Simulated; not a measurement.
System: TlI (Cmcm, No. 63). Method: PBE (PAW).

Run with plane-wave cutoff 500 eV, scalar-relativistic PAW data made under PBE.

Computed at the level's own relaxed cell.

Question: Predict the equilibrium volume per atom.

Answer: 
equilibrium volume per atom: 42.40 Å³/atom

Note: the cell comes from a level without a dispersion term, which matters for the spacing of layers, chains or molecules; the volume lies 9 % above that of the published cell.

Spin–orbit coupling is not included; it can shift volumes and moduli of such heavy elements.

Static lattice: no zero-point or thermal effects.

Cost on a shared machine: very roughly 8 core-minutes.
